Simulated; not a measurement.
Starting geometry of a relaxation of a model of amorphous Si24O50Ti, as a machine-learned potential (CHGNet) left it. It is a model cell: composition and starting density were chosen by hand, and all elements were melted together.

```
CELL_PARAMETERS angstrom
     10.40554     0.00000     0.00000
      0.00000    10.40554     0.00000
      0.00000     0.00000    10.40554
ATOMIC_POSITIONS crystal
  Si 0.32124 0.06564 0.96869
  Si 0.42069 0.84749 0.38829
  Si 0.00792 0.40647 0.49884
  Si 0.52835 0.97361 0.62144
  Si 0.96575 0.36147 0.21771
  Si 0.44606 0.23074 0.75524
  Si 0.92860 0.65898 0.15126
  Si 0.12913 0.84558 0.29707
  Si 0.54645 0.98236 0.15438
  Si 0.10031 0.60509 0.92933
  Si 0.23965 0.44475 0.14334
  Si 0.64426 0.76428 0.76012
  Si 0.06525 0.00619 0.04686
  Si 0.91217 0.46371 0.75795
  Si 0.17023 0.86556 0.82623
  Si 0.40570 0.41071 0.37147
  Si 0.80710 0.91927 0.58764
  Si 0.08288 0.99506 0.56356
  Si 0.56197 0.60813 0.50829
  Si 0.64608 0.71195 0.05773
  Si 0.79583 0.14191 0.08263
  Si 0.68396 0.31833 0.89978
  Si 0.51823 0.44378 0.11940
  Si 0.25192 0.26181 0.54610
  O  0.30074 0.93492 0.88152
  O  0.85914 0.26823 0.15155
  O  0.32753 0.29724 0.67892
  O  0.92902 0.01896 0.59834
  O  0.58798 0.65657 0.65742
  O  0.80244 0.40645 0.85131
  O  0.50156 0.94678 0.29916
  O  0.67244 0.07802 0.15787
  O  0.37357 0.39819 0.07272
  O  0.58177 0.85138 0.07873
  O  0.66214 0.69985 0.90081
  O  0.41817 0.04227 0.08832
  O  0.49451 0.11752 0.66194
  O  0.74441 0.17719 0.93696
  O  0.54842 0.59821 0.10651
  O  0.15819 0.38403 0.52612
  O  0.62523 0.37163 0.03413
  O  0.53927 0.88199 0.74955
  O  0.96161 0.32708 0.37169
  O  0.41315 0.92003 0.52819
  O  0.97922 0.67174 0.00320
  O  0.19344 0.55864 0.04635
  O  0.04608 0.48741 0.83890
  O  0.50729 0.71964 0.41299
  O  0.08422 0.91919 0.42717
  O  0.12640 0.94337 0.17608
  O  0.16692 0.12854 0.55160
  O  0.66956 0.98562 0.54999
  O  0.98882 0.55964 0.46886
  O  0.91986 0.50875 0.19295
  O  0.78042 0.71204 0.14122
  O  0.45715 0.49151 0.49692
  O  0.11471 0.34811 0.16187
  O  0.05388 0.91430 0.91990
  O  0.57126 0.31884 0.79029
  O  0.78000 0.83772 0.72117
  O  0.35394 0.27038 0.42454
  O  0.02730 0.73196 0.25263
  O  0.14455 0.90557 0.67713
  O  0.17696 0.70913 0.83971
  O  0.17649 0.11353 0.01207
  O  0.86198 0.60031 0.69872
  O  0.38816 0.17875 0.88839
  O  0.52671 0.39825 0.27053
  O  0.28866 0.48335 0.28996
  O  0.84028 0.80859 0.48111
  O  0.70474 0.56320 0.45941
  O  0.93169 0.36888 0.63239
  O  0.28050 0.80617 0.32695
  O  0.91707 0.04403 0.07452
  Ti 0.84715 0.63980 0.52765
```

All values below come from PBE, scalar-relativistic without spin-orbit coupling (plane waves to 420 eV, PAW). Sampling: the zone centre alone; Fermi-Dirac width 0.02 eV; no spin polarisation. The cell is held.

Neighbours within Si-Si 2.60 Å, Si-O 1.90 Å, Si-Ti 2.78 Å, O-O 1.58 Å, O-Ti 2.49 Å, Ti-Ti 3.12 Å count as bonded. Two cations that share two anions don't count as bonded, nor two that share one unless they lie closer than Si-Si 2.38 Å, Si-Ti 2.71 Å, Ti-Ti 3.04 Å.

Question: What does the relaxation do?

Answer: The energy falls by 1 meV/atom in 7 steps, and the largest force component goes from 0.18 to 0.010 eV/Å. The run converged. Stress components of up to 3.2 GPa stay. Mean coordination at one set of cut-offs (metal atoms count anions alone where O, N, F or Cl are present): Si 4.00 to 4.00, O 2.00 to 2.00, Ti 4.00 to 4.00.

Question: Which 6 atoms move most, and how (Å, apart from the cell's own change and a common shift)?

Answer: 
```
atom     dx     dy     dz
----  -----  -----  -----
O59    0.11  -0.12  -0.08
O50    0.07  -0.12  -0.10
O62   -0.12   0.06   0.08
O49    0.02   0.13  -0.06
O37   -0.11  -0.05  -0.08
O58   -0.03   0.12  -0.07
```
